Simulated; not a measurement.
ZnTe (F-43m), PBEsol with spin-orbit coupling, rigid bands run with an electronic-structure code: Condition of this run: hydrostatic pressure -2 GPa (the target of the relaxation). band gap 0.76 eV, N_c = 4.85e17 cm⁻³ and N_v = 1.62e19 cm⁻³ at 300 K, conductivity masses of 0.0755 mₑ (electrons) and 0.496 mₑ (holes). Take k_BT = 0.02585 eV.

Find the intrinsic carrier density and the intrinsic Fermi level.

n_i = √(N_c N_v) exp(−E_g/2k_BT) = 2.80e18 × exp(−14.70) = 1.2e12 cm⁻³. The level lies (k_BT/2) ln(N_v/N_c) = 45 meV from mid-gap (positive towards the conduction band). Each 0.1 eV added to the gap lowers n_i by a factor of 6.9.

A film of it is 8 nm thick. Estimate the confinement energies in an infinite well.

ħ²π²/(2m t²) = 0.376 eV·nm²/(m/mₑ × t²) gives 77.8 meV for electrons and 11.8 meV for holes, so the gap would widen to about 0.85 eV. Finite barriers and nonparabolic bands lower this, and with several valleys or bands the heaviest mass along the normal sets the lowest level, not this average.

What built-in voltage has an abrupt junction with N_A = 1e17 and N_D = 1e17 cm⁻³, all dopants ionised?

V_bi = E_g/e − (k_BT/e) ln(N_c N_v/(N_A N_D)) = 0.76 − 0.02585 × 6.67 = 0.59 V. It follows the computed gap one for one.

PBEsol strongly underestimates the gap of ZnTe, so the real material has a far lower n_i and a higher built-in voltage than these. Rigid, parabolic bands with the computed gap; masses take one relaxation time for all states.
